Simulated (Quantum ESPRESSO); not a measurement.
Input and output of a self-consistent single point for the (110) slab of CdSe (cut from a parent of space group no. 186; 12 atoms in the cell) (Quantum ESPRESSO).

Method of the run: PBE, GBRV 1.5 ultrasoft (PBE) pseudopotentials (plane waves; Quantum ESPRESSO 7.5).

The change in words: vacuum of 3 angstrom (first run: 16 Å). Reference geometry:
```
CELL_PARAMETERS angstrom
      6.98349     0.00000     0.00000
      0.00000     7.41473     0.00000
      0.00000     0.00000    20.34610
ATOMIC_POSITIONS crystal
  Cd 0.50005 0.41667 0.39320
  Cd 0.00005 0.08333 0.39320
  Cd 0.50005 0.91667 0.50000
  Cd 0.00005 0.58333 0.50000
  Cd 0.50005 0.41667 0.60680
  Cd 0.00005 0.08333 0.60680
  Se 0.12409 0.41667 0.39320
  Se 0.62409 0.08333 0.39320
  Se 0.12409 0.91667 0.50000
  Se 0.62409 0.58333 0.50000
  Se 0.12409 0.41667 0.60680
  Se 0.62409 0.08333 0.60680
```

Reference input (self-consistent single point, DFT, PBE, plane waves, GBRV 1.5 ultrasoft (PBE) pseudopotentials): ecutwfc = 40 Ry; ecutrho = 200 Ry; occupations = smearing; smearing = mp; degauss = 0.0073499 Ry; mixing_mode = local-TF; potentials = {Cd: cd_pbe_v1.uspp.F.UPF, Se: se_pbe_v1.uspp.F.UPF}; K_POINTS = automatic 3 3 1 0 0 0; conv_thr = 1e-11 Ry; mixing_beta = 0.3. This run's input differs from it in these lines:

```diff
@@ -30,16 +30,16 @@
    0.000000000     7.414733000     0.000000000
-   0.000000000     0.000000000    20.346100000
+   0.000000000     0.000000000     7.346090000
 ATOMIC_POSITIONS {angstrom}
-Cd    3.492095175    3.089474555    8.000005136
-Cd    0.000349175    0.617891945    8.000005136
-Cd    3.492095175    6.796841055   10.173050000
-Cd    0.000349175    4.325258445   10.173050000
-Cd    3.492095175    3.089474555   12.346094864
-Cd    0.000349175    0.617891945   12.346094864
-Se    0.866581522    3.089474555    8.000005136
-Se    4.358327522    0.617891945    8.000005136
-Se    0.866581522    6.796841055   10.173050000
-Se    4.358327522    4.325258445   10.173050000
-Se    0.866581522    3.089474555   12.346094864
-Se    4.358327522    0.617891945   12.346094864
+Cd    3.492095175    3.089474555    1.499998117
+Cd    0.000349175    0.617891945    1.499998117
+Cd    3.492095175    6.796841055    3.673045000
+Cd    0.000349175    4.325258445    3.673045000
+Cd    3.492095175    3.089474555    5.846091883
+Cd    0.000349175    0.617891945    5.846091883
+Se    0.866581522    3.089474555    1.499998117
+Se    4.358327522    0.617891945    1.499998117
+Se    0.866581522    6.796841055    3.673045000
+Se    4.358327522    4.325258445    3.673045000
+Se    0.866581522    3.089474555    5.846091883
+Se    4.358327522    0.617891945    5.846091883
 K_POINTS {automatic}
```

The program printed (abridged):

```
     Self-consistent Calculation

     iteration #  1     ecut=    40.00 Ry     beta= 0.30

---- Real-time Memory Report at c_bands before calling an iterative solver
           442 MiB given to the printing process from OS
           161 MiB allocation reported by mallinfo(arena+hblkhd)
------------------

     Threshold (ethr) on eigenvalues was too large:
     Diagonalizing with lowered threshold

---- Real-time Memory Report at c_bands before calling an iterative solver
           533 MiB given to the printing process from OS
           186 MiB allocation reported by mallinfo(arena+hblkhd)
------------------

   [... lines left out ...]
           588 MiB given to the printing process from OS
           242 MiB allocation reported by mallinfo(arena+hblkhd)
------------------

     negative rho (up, down):  1.292E-01 0.000E+00

     total energy              =    -950.08436973 Ry
     estimated scf accuracy    <          1.1E-11 Ry

     iteration # 27     ecut=    40.00 Ry     beta= 0.30

---- Real-time Memory Report at c_bands before calling an iterative solver
           588 MiB given to the printing process from OS
           242 MiB allocation reported by mallinfo(arena+hblkhd)
------------------

     negative rho (up, down):  1.292E-01 0.000E+00
     End of self-consistent calculation

     the Fermi energy is     4.9229 ev

!    total energy              =    -950.08436973 Ry
     estimated scf accuracy    <          5.6E-12 Ry
     smearing contrib. (-TS)   =      -0.00126238 Ry
     internal energy E=F+TS    =    -950.08310735 Ry

     convergence has been achieved in  27 iterations

     negative rho (up, down):  1.292E-01 0.000E+00

     Forces acting on atoms (cartesian axes, Ry/au):

     atom    1 type  1   force =     0.00492159    0.00827790    0.00429822
     atom    2 type  1   force =     0.00492159   -0.00827790    0.00429822
     atom    3 type  1   force =     0.00037025   -0.00071108    0.00000000
     atom    4 type  1   force =     0.00037025    0.00071108    0.00000000
     atom    5 type  1   force =     0.00492159    0.00827790   -0.00429822
   [... lines left out ...]
     Total force =     0.051575     Total SCF correction =     0.000010
   [... lines left out ...]

     negative rho (up, down):  1.292E-01 0.000E+00
          total   stress  (Ry/bohr**3)                   (kbar)     P=       28.18
   0.00017045   0.00000000   0.00000000           25.07        0.00        0.00
   0.00000000   0.00014107   0.00000000            0.00       20.75        0.00
   0.00000000   0.00000000   0.00026309            0.00        0.00       38.70

   JOB DONE.
```

The run converged in 27 iterations. Against the reference run the free energy rises by 196 meV/atom, the largest force goes from 0.896 to 0.602 eV/Å and no clean gap remains on the mesh (levels overlap or are partly filled), against 0.79 eV before.

The starting cell comes from a database of computed structures (which also holds hypothetical and non-ambient phases and stackings), without a prior relaxation at this level. The slab is cut from that crystal, and its faces are unrelaxed. Its lattice was rescaled in the plane by a random factor within 2.5 % of one. Spin polarisation is off, though cut faces can carry moments. At 3 Å of vacuum the slab's periodic images interact strongly, and the mesh has only one k-point along the stacking direction, so the energy, forces and missing gap are those of a coarsely sampled stack of slabs, not of an isolated slab.

Cost on one core of a shared machine: roughly 4 min.
